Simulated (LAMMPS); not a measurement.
One boundary with several potentials: a twist boundary about [110] in Mo (bcc), boundary plane (110), in-plane axes [1-12] of one grain along [-112] of the other, Σ3.

The levels:
- MEAM MoCoNiVFeAlCr_2nn.meam: classical force field (static), pair style meam, file MoCoNiVFeAlCr_2nn.meam (LAMMPS); Wang, J., Kwon, H., Kim, H.S. et al. A neural network model for high entropy alloy design. npj Comput Mater 9, 60 (2023).
- SNAP Mo_Chen_PRM2017.snap: machine-learned potential (static), pair style snap, file Mo_Chen_PRM2017.snap (LAMMPS)
- SNAP Mo_Zuo_JPCA2020.quadratic.snap: machine-learned potential (static), pair style snap, file Mo_Zuo_JPCA2020.quadratic.snap (LAMMPS); Y. Zuo, C. Chen, X, Li, Z. Deng, Y. Chen, J. Behler, G. Csányi, A. V. Shapeev, A. P. Thompson, M. A. Wood, S. P. Ong, "Performance and Cost Assessment of Machine Learning Interatomic Potentials" J. Phys. Chem. A 124, 4, 731-745 (2020)
- SNAP Mo_Zuo_JPCA2020.snap: machine-learned potential (static), pair style snap, file Mo_Zuo_JPCA2020.snap (LAMMPS); Y. Zuo, C. Chen, X, Li, Z. Deng, Y. Chen, J. Behler, G. Csányi, A. V. Shapeev, A. P. Thompson, M. A. Wood, S. P. Ong, "Performance and Cost Assessment of Machine Learning Interatomic Potentials" J. Phys. Chem. A 124, 4, 731-745 (2020)

```json
[
 {"potential": "MEAM MoCoNiVFeAlCr_2nn.meam", "energy": "0.459 J/m²", "excess volume": "0.04 Å", "lattice constant": "3.147 Å"},
 {"potential": "SNAP Mo_Chen_PRM2017.snap", "energy": "[?]", "excess volume": "0.13 Å", "lattice constant": "3.160 Å"},
 {"potential": "SNAP Mo_Zuo_JPCA2020.quadratic.snap", "energy": "0.671 J/m²", "excess volume": "0.08 Å", "lattice constant": "[?]"},
 {"potential": "SNAP Mo_Zuo_JPCA2020.snap", "energy": "0.709 J/m²", "excess volume": "[?]", "lattice constant": "3.169 Å"}
]
```

Q: Some entries are withheld; supply them.

A: 
- SNAP Mo_Zuo_JPCA2020.snap, excess volume: 0.06 Å
- SNAP Mo_Chen_PRM2017.snap, energy: 0.806 J/m²
- SNAP Mo_Zuo_JPCA2020.quadratic.snap, lattice constant: 3.170 Å
